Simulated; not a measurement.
Band structure of GaAgSe2 (I-42d, 8 atoms in the cell).

```yaml
crystal:
  lattice:
    - [-2.93071, 2.93071, 5.43454]
    - [2.93071, -2.93071, 5.43454]
    - [2.93071, 2.93071, -5.43454]
  atoms:
    - { symbol: Ga, position: [0.25000, 0.75000, 0.50000] }
    - { symbol: Ga, position: [0.50000, 0.50000, 0.00000] }
    - { symbol: Ag, position: [0.00000, 0.00000, 0.00000] }
    - { symbol: Ag, position: [0.75000, 0.25000, 0.50000] }
    - { symbol: Se, position: [0.59336, 0.62500, 0.46836] }
    - { symbol: Se, position: [0.37500, 0.84336, 0.96836] }
    - { symbol: Se, position: [0.15664, 0.12500, 0.53164] }
    - { symbol: Se, position: [0.87500, 0.40664, 0.03164] }
```

Method of the run: PBE, PAW files (plane waves).

Settings: basis.ecutwfc = 420 eV; kpoints.mp_grid.grid = 3 3 3; hamiltonian.xc = pbe; hamiltonian.pseudopotentials = {kind: paw} (the program's default PAW files); scf.occupations.method = fermi_dirac; scf.occupations.width = 0.02 eV; kpoints.band_path.npoints = 8.

The starting cell comes from a database of computed structures (which also holds hypothetical and non-ambient phases and stackings), without a prior relaxation at this level. Its lattice was rescaled by a random factor within 2.5 % of one.

Problem. Predict the gap along the standard path and the places of the band edges.

Solution. The gap along the path is 0.57 eV, direct at Γ to within 0.01 eV.

Levels in eV from the top of the valence band on the path, bands 61 to 68:
```csv
point,61,62,63,64,65,66,67,68
Γ,-2.03,-0.24,-0.24,0.00,0.57,2.36,3.03,4.45
X,-0.91,-0.91,-0.55,-0.55,1.80,1.80,3.57,3.57
Y,-0.98,-0.98,-0.69,-0.69,2.06,2.06,3.92,3.92
S,-1.69,-1.65,-0.75,-0.38,2.50,2.90,2.98,3.83
Z,-1.47,-1.47,-0.97,-0.97,2.64,2.64,2.71,2.71
S1,-1.69,-1.65,-0.75,-0.38,2.50,2.90,2.98,3.83
N,-1.70,-1.56,-0.94,-0.47,2.54,2.97,3.72,4.43
P,-0.98,-0.98,-0.75,-0.75,2.24,2.24,3.18,3.18
Y1,-0.98,-0.98,-0.69,-0.69,2.06,2.06,3.92,3.92
```

Keys are those of the program.
